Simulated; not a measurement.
Output of an unnamed-code run (abridged):

```
WARN output.stress: scf.convergence.dr2_threshold = 1e-7 eV (the SCF's general default) is looser than the 5e-10 eV advised for a printed stress (1e-10 eV for …
WARN output.stress: scf.exx.energy_threshold = 1e-6 eV is looser than the 5e-8 eV advised for a stress under a hybrid functional (1e-8 eV for each atom of the …
Pseudopotentials: kind: paw
Pseudopotential: Na, paw, valence charge 9
Pseudopotential: Mg, paw, valence charge 10
Pseudopotential: F, paw, valence charge 7
davidson cushion auto → on  (no smearing: the cushion is to keep the highest requested band from converging to the state above it …
Crystal: 5 atoms, lattice volume = 62.300 Å³
Basis set: ecut = 420.4159175005146 eV, 1213 PW (Γ), exchange–correlation on 54×54×54 points (8 copies of the dense FFT grid, shifted against one another)
Bands: 25, of which v1, the nominal top of the filled ones, is band 20 counted from 1 (19 counted from 0)
Symmetry: 48 space group operations
Space group: Pm-3m (ITA 221), of the structure as read, at distance tolerance 4.0e-5 Å
k-points: 10 of 64
PAW frozen core: Na, regenerated for the run's functional, and the local potential with it
PAW frozen core: Mg, regenerated for the run's functional, and the local potential with it
PAW frozen core: F, regenerated for the run's functional, and the local potential with it
Initial density: superposition of atomic densities (neutral atoms: chi_scale 0, normalization atom), corrected by the library's trained network
Initial wavefunctions: pseudopotential atomic-orbital guess
Eigensolver: davidson
Functional: x = pbe(κ = 0.804, μ = 0.2195149727645171), c = pbe(β = 0.06672455060314922), warm-up for x = pbe(κ = 0.804, μ = 0.2195149727645171) + 0.25 (exact − pbe) at short range (hse, ω = 0.20786987370883472 Å⁻¹), c = pbe(β = [...]
   [... inner SCF lines left out ...]
SCF 1 stopped early in 2 iterations: F = -5842.913673 eV  dr2 = 3.14e-5
Functional: x = pbe(κ = 0.804, μ = 0.2195149727645171) + 0.25 (exact − pbe) at short range (hse, ω = 0.20786987370883472 Å⁻¹), c = pbe(β = 0.06672455060314922); HSE06 as pw.x's `hse` composes it (authors' and Libxc's form: `xc: wpbeh`)
Exchange kernel: α = 0.2500, screened, ω = 0.2079 Å⁻¹, Wigner–Seitz truncation, v(0) = 1033.9764 eV·Å³, q-mesh 4×4×4, nearest image of the exchange supercell L = 15.86 Å, pair-density grid 20×20×20, without the augmentation charges, whose exchange [...]
SCF 2 stopped early in 7 iterations: F = -5842.977965 eV  dr2 = 4.49e-7
hybrid outer 1: dexx = +9.381e-3 eV, tail = 6.87e-5 eV
Exchange kernel: α = 0.2500, screened, ω = 0.2079 Å⁻¹, Wigner–Seitz truncation, v(0) = 1033.9764 eV·Å³, q-mesh 4×4×4, nearest image of the exchange supercell L = 15.86 Å, pair-density grid 20×20×20, without the augmentation charges, whose exchange [...]
SCF 3 converged in 4 iterations: F = -5842.978106 eV  dr2 = 1.79e-9
hybrid outer 2: dexx = +4.431e-7 eV, tail = 4.76e-8 eV, Δε = 2.70e-3 eV (about 1.30e-4 eV left of the loop's levels)
the search or the solves at the SCF's close seem to have found levels that the self-consistency loop had missed (the run counts 1) …
hybrid SCF converged: 2 outer / 11 inner (+2 warm-up), last move |dexx| = 4.43e-7 eV, tail = 4.76e-8 eV
Stability not checked (fock_operator)
Free energy (F): -5842.978106 eV
Frozen-core exchange: fock
Harris-Foulkes:  -5842.978106 eV  (|F-HF|=1.61e-9)
Internal energy: -5842.978106 eV  (E = F + TS)
E sigma→0 (E₀):  -5842.978106 eV
Fermi energy:    -0.244107 eV
--- Per-component energies (eV) ---
  E_band       = -781.594429
  E_kinetic    = 827.167565
  E_local      = -4530.665181  (includes V_loc(G=0)·N_el)
  E_nonlocal   = 425.522705
  E_hartree    = 1639.991323
  E_xc         = -248.872575
  E_vxc        = -316.524637  (∫ρ·V_xc dr)
  E_exx        = -175.100512  (= α·E_x^exact, valence–valence)
  E_paw        = -1044.382753  (= ΣΔE_a)
  E_vpaw       = -116.884844  (= ΣTr[D̂ρ^β])
  E_aug_tail   = 0.006097  (compensation charges beyond the density's cutoff)
  E_ewald      = -2736.485386
  E_core_change = -0.159387  (= ΣΔE_core)
  E_smearing   = -0.000000  (= −TS)
  E_closure    = -0.000001  (closes the sum)
  Σ components = -5842.978106   (vs F -5842.978106, Δ=9.09e-13)
--- Forces (eV/Å), atoms counted from 1 ---
  atom   1  Na    -0.00000000     0.00000000    -0.00000000
   [... zero for the other atoms too ...]
  max |Σ_I F_I| component: 8.66e-29 eV/Å
--- Stress (GPa, compression-positive) ---
       -3.010743       0.000000       0.000000
       -0.000000      -3.010743       0.000000
        0.000000       0.000000      -3.010743
  P = ⅓ Tr σ = -3.0107 GPa (-30.107 kbar)
  The stress holds the Pulay correction. Without it, at fixed plane waves, as pw.x and ABINIT print it: P = -3.2552 GPa
--- Band table (eV; the first three rows and the last of 10) ---
  k-point 0: bands = ["-74.7719", "-51.7633", "-39.6904", "-39.6904", "-39.6904", "-22.0550", "-21.9256", "-21.9256", "-21.9256", "-21.3003", "-21.3003", "-2.9177", "-2.9177", "-2.9177", "-0.9095", "-0.9095", "-0.9095", "-0.6741", "-0.6741", [...]
  k-point 1: bands = ["-74.7719", "-51.7632", "-39.6944", "-39.6903", "-39.6903", "-22.0843", "-21.9249", "-21.9249", "-21.8069", "-21.3585", "-21.2963", "-2.7978", "-2.7676", "-2.7676", "-1.2125", "-1.0551", "-1.0551", "-1.0044", "-0.7392", [...]
  k-point 2: bands = ["-74.7719", "-51.7631", "-39.6983", "-39.6902", "-39.6902", "-22.1057", "-21.9242", "-21.9242", "-21.6247", "-21.4882", "-21.2924", "-2.5725", "-2.5725", "-2.4862", "-1.9074", "-1.2876", "-1.2876", "-1.0973", "-0.7614", [...]
  k-point 9: bands = ["-74.7719", "-51.7626", "-39.6977", "-39.6977", "-39.6977", "-21.9330", "-21.9330", "-21.9330", "-21.4654", "-21.4654", "-21.4654", "-4.2706", "-2.4934", "-2.4934", "-2.4934", "-1.3850", "-1.3850", "-0.2441", "-0.2441", [...]
```

The structure:

```xyz
5
Lattice="3.9643 0.0000 0.0000 0.0000 3.9643 0.0000 0.0000 0.0000 3.9643" Properties=species:S:1:pos:R:3 pbc="T T T"
Na     0.0000     0.0000     0.0000
Mg     1.9821     1.9821     1.9821
F      1.9821     1.9821     0.0000
F      0.0000     1.9821     1.9821
F      1.9821     0.0000     1.9821
```

Question: Write an input that gives this output.

Answer: Other spellings and defaults could give the same log, and not every line can be read from it. The input that was run (DFT, HSE06, plane waves, default PAW files made with PBE):

Unnamed-code input:
```yaml
# NaMgF3
crystal:
  lattice:
    - [3.964273, 0.000000, 0.000000]
    - [0.000000, 3.964273, 0.000000]
    - [0.000000, 0.000000, 3.964273]
  atoms:
    - { symbol: Na, position: [0.000000, 0.000000, 0.000000] }
    - { symbol: Mg, position: [0.500000, 0.500000, 0.500000] }
    - { symbol: F, position: [0.500000, 0.500000, 0.000000] }
    - { symbol: F, position: [0.000000, 0.500000, 0.500000] }
    - { symbol: F, position: [0.500000, 0.000000, 0.500000] }
basis:
  ecutwfc: 30.9 Ry
kpoints:
  mp_grid: { grid: [4, 4, 4] }
hamiltonian:
  xc: hse06
  pseudopotentials: { kind: paw }
scf:
  occupations: { method: fixed }
output:
  forces: true
  eigenvalues: true
  stress: true
```

The starting cell comes from a database of computed structures (which also holds hypothetical and non-ambient phases and stackings), without a prior relaxation at this level. Its lattice was rescaled by a random factor within 2.5 % of one. With a pressure of about -3 GPa the cell is away from its equilibrium volume at this level. The unnamed code's pressure includes its estimate of the finite-basis (Pulay) stress.

The unnamed code is an electronic-structure program.
